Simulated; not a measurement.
## PbTe: pressure series

Start from PbTe in the rock salt structure (space group Fm-3m, No. 225; a = 6.442 Å).

Cell and atoms are relaxed at each pressure.

Calculations: PBEsol (PAW, no spin-orbit coupling).

Notes on the quantities. enthalpy: H = E + PV relative to the base's energy.

```csv
change,band gap,width of the top valence band,enthalpy,density
base,0.65 eV,2.86 eV,–,8.32 g/cm³
pressure −2 GPa,0.75 eV,2.56 eV,-0.43 eV/atom,7.91 g/cm³
pressure −1 GPa,0.70 eV,___,-0.21 eV/atom,8.12 g/cm³
pressure 0.9 GPa,0.60 eV,___,+0.19 eV/atom,8.48 g/cm³
pressure 2.1 GPa,___,3.13 eV,+0.43 eV/atom,8.68 g/cm³
pressure 4.5 GPa,0.44 eV,3.40 eV,+0.90 eV/atom,9.04 g/cm³
pressure 9 GPa,0.26 eV,3.85 eV,+1.74 eV/atom,9.61 g/cm³
pressure 15 GPa,zero,–,+2.78 eV/atom,10.25 g/cm³
```

Task: Some entries are withheld; estimate them.

Result: 
- pressure −1 GPa, width of the top valence band: 2.72 eV
- pressure 0.9 GPa, width of the top valence band: 2.98 eV
- pressure 2.1 GPa, band gap: 0.55 eV

Spin-orbit coupling, left out here, strongly narrows the gap of PbTe at L, so the gaps listed are too wide and the pressure at which the gap closes is too high. Load acts through the strain it causes; cell and atoms are relaxed under it. Whether these cells are dynamically stable was not tested. No other phases were tried under pressure. All final runs are without spin polarisation. Gaps under 0.05 eV, about the width of the smearing, are given as zero.
